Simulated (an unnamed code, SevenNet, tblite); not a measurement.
Antifluorite K2S, lattice parameter a

Reference value: 7.391 Å (measured, temperature not stated, not corrected to a static lattice; as tabulated in Syrotyuk et al. (2015), arXiv:1510.06546).

```json
[
 {"level (code)": "IPEA1-xTB (tblite)", "value (Å)": "7.651", "difference (%)": "+3.52"},
 {"level (code)": "SevenNet-l3i5", "value (Å)": "7.459", "difference (%)": "+0.92"},
 {"level (code)": "LDA (unnamed code)", "value (Å)": "7.190", "difference (%)": "-2.72"},
 {"level (code)": "PBE (unnamed code)", "value (Å)": "7.463", "difference (%)": "+0.97"},
 {"level (code)": "PBEsol (unnamed code)", "value (Å)": "7.337", "difference (%)": "-0.73"},
 {"level (code)": "B3LYP (VWN-RPA form) (unnamed code)", "value (Å)": "7.500", "difference (%)": "+1.47"},
 {"level (code)": "HSE06 (unnamed code)", "value (Å)": "7.422", "difference (%)": "+0.42"},
 {"level (code)": "PBE0 (unnamed code)", "value (Å)": "7.418", "difference (%)": "+0.37"},
 {"level (code)": "Hartree–Fock (unnamed code)", "value (Å)": "7.644", "difference (%)": "+3.42"}
]
```

Leaving aside IPEA1-xTB (doubt noted below): The reference's temperature isn't stated, so close values are not ranked against it. Off by more than 1.25 %, or 1.75 % on the side where a correction would as a rule narrow the miss (bounds picked here): Hartree–Fock (+3.42 %), LDA (-2.72 %), B3LYP (VWN-RPA form) (+1.47 %).

The reference isn't brought to a static lattice, while the calculations are for one, so the differences are not the levels' errors alone. A static lattice is as a rule a little smaller than the measured one.  IPEA1-xTB: this parameter set was refitted to ionisation energies, not structures. IPEA1-xTB: the run uses a supercell at the zone centre in place of a k mesh, and ends with no band gap, though K2S is an insulator, so its lattice parameter belongs to a wrong electronic state. Hartree–Fock: the cell's volume is over a tenth larger than the measured one. The antifluorite structure was held fixed, with only the volume varied, so this is not another phase. Cutoffs and k meshes differ between the levels. The unnamed code's density-functional and Hartree–Fock values are scalar-relativistic unless marked +SOC, with PAW data made under PBE.

Machine-learned potentials (SevenNet-l3i5) are trained on DFT data: a solid inside that data is no test of them.

Differences are worked out from the printed values.

The unnamed code is an electronic-structure program.
